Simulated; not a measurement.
Consider interstitial C in silicon with all lengths changed by -1 %, neutral cell. Calculation: PBE, PAW (plane waves to 420 eV).

Settings: 64 host sites, the strained lattice (strain from the relaxed PBE one, atoms relaxed), a 2×2×2 k-point mesh shifted by half a step, smearing 0.01 eV, spin-restricted, no image-charge correction. Static, classical nuclei. The charge state is imposed; whether it is stable for some Fermi level was not computed. Sites that were not tried may lie lower.

Barriers: single points on a 3×3×3 k-point mesh shifted by half a step at the bands' geometries.

The step: a concerted move, in which C travels most; the atom moves 1.41 Å along (-0.05, -0.25, -0.05) of the unit cell; the moving atom starts with neighbours Si at 1.74, 2 Si at 1.81 Å and ends with Si at 1.74, 2 Si at 1.81 Å.

### Question
What migration barrier of this step does PBE, PAW give?

### Answer
0.38 eV, the same both ways. At the saddle the moving atom has neighbours 2 Si at 1.87, Si at 2.00, Si at 2.05 Å. The saddle point's order was not checked.
